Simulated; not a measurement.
An input (plane-wave PAW DFT at the r2SCAN level (500 eV), no spin-orbit coupling):

Input:
```yaml
crystal:
  lattice:
    - [3.137838512, 0, 0]
    - [0, 3.137838512, 0]
    - [0, 0, 8.8724126457]
  atoms:
    - { symbol: C, position: [0, 0, 0] }
    - { symbol: C, position: [0.5, 0.5, 0.7511325809] }
    - { symbol: C, position: [0, 0, 0.5] }
    - { symbol: C, position: [0.5, 0.5, 0.2488674191] }
    - { symbol: Ta, position: [0, 0, 0.75260447] }
    - { symbol: Ta, position: [0.5, 0.5, 0.5] }
    - { symbol: Ta, position: [0, 0, 0.24739553] }
    - { symbol: W, position: [0.5, 0.5, 0] }
basis: { ecutwfc: 500, ecutrho_ratio: 4, xc_grid: 4, fft_grid_basis: typed }
kpoints: { mp_grid: { grid: [15, 15, 6] } }
hamiltonian:
  xc: r2scan
  dispersion: none
  pseudopotentials: { kind: paw }
scf: { occupations: { method: fermi_dirac, width: 0.05 }, convergence: { dr2_threshold: 0.0000000008 } }
output: { forces: true, stress: true }
checkpoint: { write: state.ck, write_every: 1000 }
```

Which symmetry and how many k-points will the program report, and about how many plane waves at Γ?

Space group P4/mmm (ITA 123) with 16 operations, k-points 144 of 1350, and 2213 plane waves at Γ.

These are small ordered cells, not random alloys; other orderings at the same x differ. No phonon test of stability was made. The final runs are not spin-polarised. An odd electron count without spin: Ta3WC4. The cell was made from TaC by this change: x(W) = 0.25, 8 atoms, P4/mmm.
